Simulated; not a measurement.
Take GaSb in the zinc blende structure (space group F-43m, No. 216; a = 6.049 Å) as the base. Axes: x, y, z lie along the cube axes.

Structures relaxed with LDA, PAW, 420 eV (no SOC).

Base:

Simulated powder pattern, Cu Kα1, λ = 1.54056 Å (kinematic, ideal powder, no thermal factors, no anomalous dispersion; the 8 strongest lines at most, above 2 %, up to 2θ = 90°):

| 2θ (°) | I/Imax (%) | hkl |
|---|---|---|
| 25.48 | 100 | (111) |
| 29.51 | 5.8 | (200) |
| 42.22 | 73 | (220) |
| 49.97 | 47 | (311) |
| 61.24 | 12 | (400) |
| 67.43 | 19 | (331) |
| 77.20 | 24 | (422) |
| 82.86 | 14 | (511) |

Perturbation: biaxial strain −2.08 %, plane normal [111], relaxed out of plane (Cartesian); in-plane vectors clamped, the third vector and the atoms free.

After the change:

Simulated powder pattern, Cu Kα1, λ = 1.54056 Å (kinematic, ideal powder, no thermal factors, no anomalous dispersion; the 8 strongest lines at most, above 2 %, up to 2θ = 90°):

```csv
2θ (°),I/Imax (%),hkl
25.21,33,(111)
25.95,100,(1 -1 1)
42.23,50,(202)
43.16,47,(2 -2 0)
49.82,18,(311)
50.65,29,(3 -1 1)
61.98,16,(400)
78.51,15,(4 -2 2)
```

The indices refer to the base's conventional cell; one index is shown for lines that coincide. The space group is now R3m (No. 160).

No phonon test of stability was made.
